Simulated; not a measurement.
The reference is MgSe in the rock salt structure (space group Fm-3m, No. 225; a = 5.5083 Å). Axes: x, y, z lie along the cube axes.

Calculations: PBE, no spin-orbit coupling, earlier PAW set.

Strains are applied to the cell and any free atomic positions relax; under biaxial strain the out-of-plane vector relaxes too; under stress the whole cell relaxes.

One change was made to it. Results:

```tsv
quantity	base	after
band gap	1.77 eV	1.60 eV
smallest direct gap	2.40 eV	2.45 eV
```

Task: Which of these changes matches the shifts?
A) strain tensor (xx, yy, zz, yz, xz, xy) = (+1.26, −0.30, −1.86, +0.92, +0.06, +0.34) %
B) uniaxial strain ε_yy = +5.98 %
C) uniaxial stress, 5 GPa compression along z
D) biaxial strain +0.69 %, plane normal [110], relaxed out of plane
E) isotropic strain +2.22 %

Result: C, uniaxial stress, 5 GPa compression along z. For comparison, the smallest direct gap in the other runs: isotropic strain +2.22 % gives 2.00 eV; biaxial strain +0.69 %, plane normal [110], relaxed out of plane gives 2.29 eV; uniaxial strain ε_yy = +5.98 % gives 1.89 eV; strain tensor (xx, yy, zz, yz, xz, xy) = (+1.26, −0.30, −1.86, +0.92, +0.06, +0.34) % gives 2.36 eV.

A biaxial case was relaxed in a doubled cell and then solved in the primitive one. Stability under load was not tested beyond the relaxation.
